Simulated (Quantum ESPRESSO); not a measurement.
Quantum ESPRESSO run on Al3Ga (Pm-3m, 4 atoms in the cell): self-consistent single point.

Computed with PBEsol, PseudoDojo standard norm-conserving (PBESOL) pseudopotentials (plane waves; Quantum ESPRESSO).

The change in words: lattice scaled by 0.97; ecutwfc: 80 Ry → 48 Ry. Reference geometry:
```
CELL_PARAMETERS angstrom
      4.00279     0.00000     0.00000
      0.00000     4.00279     0.00000
      0.00000     0.00000     4.00279
ATOMIC_POSITIONS crystal
  Al 0.50000 0.50000 0.00000
  Al 0.00000 0.50000 0.50000
  Al 0.50000 0.00000 0.50000
  Ga 0.00000 0.00000 0.00000
```

Reference input (self-consistent single point, DFT, PBEsol, plane waves, PseudoDojo standard norm-conserving (PBESOL) pseudopotentials): ecutwfc = 80 Ry; occupations = smearing; smearing = cold; degauss = 0.0073499 Ry; potentials = {Al: Al.upf, Ga: Ga.upf}; K_POINTS = automatic 11 11 11 1 1 1; conv_thr = 1e-10 Ry; mixing_beta = 0.4. This run's input differs from it in these lines:

```diff
@@ -10,6 +10,6 @@
     ibrav = 1
-    celldm(1) = 7.56417683
+    celldm(1) = 7.33725096
     nat = 4
     ntyp = 2
-    ecutwfc = 80
+    ecutwfc = 48
     occupations = 'smearing'
```

Log, with long lists cut:

```
     Self-consistent Calculation

     iteration #  1     ecut=    48.00 Ry     beta= 0.40

     Threshold (ethr) on eigenvalues was too large:
     Diagonalizing with lowered threshold

     negative rho (up, down):  7.904E-06 0.000E+00

     total energy              =    -165.93824323 Ry
     estimated scf accuracy    <       0.14076951 Ry

     iteration #  2     ecut=    48.00 Ry     beta= 0.40

     negative rho (up, down):  2.892E-06 0.000E+00

     total energy              =    -165.94290286 Ry
     estimated scf accuracy    <       0.01998335 Ry

     iteration #  3     ecut=    48.00 Ry     beta= 0.40

     negative rho (up, down):  2.755E-07 0.000E+00

     total energy              =    -165.94538183 Ry
     estimated scf accuracy    <       0.00202013 Ry

   [... 6 blocks of this kind left out ...]

     iteration # 10     ecut=    48.00 Ry     beta= 0.40

     total energy              =    -165.94564099 Ry
     estimated scf accuracy    <          8.4E-10 Ry

     iteration # 11     ecut=    48.00 Ry     beta= 0.40
     End of self-consistent calculation

     the Fermi energy is    10.7536 ev

!    total energy              =    -165.94564099 Ry
     estimated scf accuracy    <          5.9E-11 Ry
     smearing contrib. (-TS)   =      -0.00004325 Ry
     internal energy E=F+TS    =    -165.94559774 Ry

     convergence has been achieved in  11 iterations

     Forces acting on atoms (cartesian axes, Ry/au):

     atom    1 type  1   force =     0.00000000    0.00000000    0.00000000
   [... zero for the other atoms too ...]

     Total force =     0.000000     Total SCF correction =     0.000000

          total   stress  (Ry/bohr**3)                   (kbar)     P=    -1359.87
  -0.00924424   0.00000000   0.00000000        -1359.87        0.00        0.00
   0.00000000  -0.00924424   0.00000000            0.00    -1359.87        0.00
   0.00000000   0.00000000  -0.00924424            0.00        0.00    -1359.87

   JOB DONE.
```

The run converged in 11 iterations. Against the reference run the free energy goes up by 2.29 eV/atom and the pressure goes from 1.59 to -136.0 GPa. Both shifts are mostly artefacts of the cutoff: 48 Ry is too low for the Ga 3d electrons in these norm-conserving potentials, which raises the energy and adds a large false negative (Pulay) stress. Compression alone would make the pressure more positive.

The starting cell comes from a database of computed structures (which also holds hypothetical and non-ambient phases and stackings), without a prior relaxation at this level. For this run, on top of that: lattice scaled by 0.97.
